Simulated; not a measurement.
Terminations of the (0001) surface of wurtzite ZnO (Zn plane on top), measured from the surface '2x2 with 2 H on 4 top atoms'. Atoms come from or go to: Al: fcc Al, F: ½ F2(g), H: ½ H2(g), N: ½ N2(g), O: ½ O2(g), Si: silicon, Zn: hcp Zn. ΔE is the energy of forming the row's surface from that one (negative: more stable at these reservoirs); the vacuum level's shift is aligned on the shared bottom. No zero-point or thermal terms. These are constructed structures in small cells; real faces may alloy, dewet or reconstruct in larger ones, and not all known structures of the face are among them. Slabs of about 14 Å with all that they carry, Fermi-Dirac smearing of 0.025 eV. Bottom of the slabs: H caps. Relaxed from the named starts with such symmetry as they have, on meshes of like density; energies extrapolated to zero smearing; no spin-orbit coupling, no U. Spin-polarised runs, if any, are marked in brackets, and their order is one that fits the cell; the others ran without spin. Where a second, spin-polarised start was run, the lower counts. A dash marks a value that is undefined for that row (no clear gap, or no work function of a gapped slab) or was not read reliably on its mesh.

Computed with PBE (plane waves to 420 eV, PAW).

```json
[
 {"surface": "2x2 Zn adatom at T1", "atoms added per 1x1": "-0.5 H, +0.25 Zn", "ΔE per 1x1 (eV)": "0.31", "slab gap (eV)": "–", "shift of the vacuum level (eV)": "-2.76", "work function (eV)": "3.26"},
 {"surface": "NH2 on every top atom (like top atoms buckled by 0.4 Å)", "atoms added per 1x1": "+1.5 H, +1 N", "ΔE per 1x1 (eV)": "-0.27", "slab gap (eV)": "–", "shift of the vacuum level (eV)": "-3.07", "work function (eV)": "4.37"},
 {"surface": "2x2 Zn adatom at H3", "atoms added per 1x1": "-0.5 H, +0.25 Zn", "ΔE per 1x1 (eV)": "___", "slab gap (eV)": "–", "shift of the vacuum level (eV)": "-2.48", "work function (eV)": "–"},
 {"surface": "2x2 O adatom at H3", "atoms added per 1x1": "-0.5 H, +0.25 O", "ΔE per 1x1 (eV)": "-0.55", "slab gap (eV)": "0.41", "shift of the vacuum level (eV)": "-1.02", "work function (eV)": "–"},
 {"surface": "2x2 Si adatom at T4", "atoms added per 1x1": "-0.5 H, +0.25 Si", "ΔE per 1x1 (eV)": "___", "slab gap (eV)": "–", "shift of the vacuum level (eV)": "-1.34", "work function (eV)": "–"},
 {"surface": "2x2 with 2 F on 4 top atoms", "atoms added per 1x1": "+0.5 F, -0.5 H", "ΔE per 1x1 (eV)": "-1.88", "slab gap (eV)": "1.03", "shift of the vacuum level (eV)": "-0.70", "work function (eV)": "–"},
 {"surface": "2x2 Zn vacancy", "atoms added per 1x1": "-0.5 H, -0.25 Zn", "ΔE per 1x1 (eV)": "0.15", "slab gap (eV)": "0.55", "shift of the vacuum level (eV)": "-2.18", "work function (eV)": "–"},
 {"surface": "2x2 cell from a buckled start", "atoms added per 1x1": "-0.5 H", "ΔE per 1x1 (eV)": "0.11", "slab gap (eV)": "–", "shift of the vacuum level (eV)": "-2.39", "work function (eV)": "–"},
 {"surface": "O trimer, 2x2 (2 O–O bonds broke)", "atoms added per 1x1": "-0.5 H, +0.75 O", "ΔE per 1x1 (eV)": "-0.08", "slab gap (eV)": "–", "shift of the vacuum level (eV)": "0.56", "work function (eV)": "–"},
 {"surface": "2x2 Al adatom at T4 (1 Al–O bonds formed; 1 O–Zn bonds broke) [spin, 0.8 μB a cell]", "atoms added per 1x1": "+0.25 Al, -0.5 H", "ΔE per 1x1 (eV)": "0.39", "slab gap (eV)": "–", "shift of the vacuum level (eV)": "-1.90", "work function (eV)": "4.20"},
 {"surface": "2x2 Si adatom at H3", "atoms added per 1x1": "-0.5 H, +0.25 Si", "ΔE per 1x1 (eV)": "0.50", "slab gap (eV)": "–", "shift of the vacuum level (eV)": "-1.74", "work function (eV)": "–"},
 {"surface": "F on every top atom", "atoms added per 1x1": "+1 F, -0.5 H", "ΔE per 1x1 (eV)": "-1.78", "slab gap (eV)": "–", "shift of the vacuum level (eV)": "3.44", "work function (eV)": "10.93"}
]
```

Question: Complete the blanks.

Answer: 
- 2x2 Zn adatom at H3, ΔE per 1x1 (eV): 0.29
- 2x2 Si adatom at T4, ΔE per 1x1 (eV): 0.35
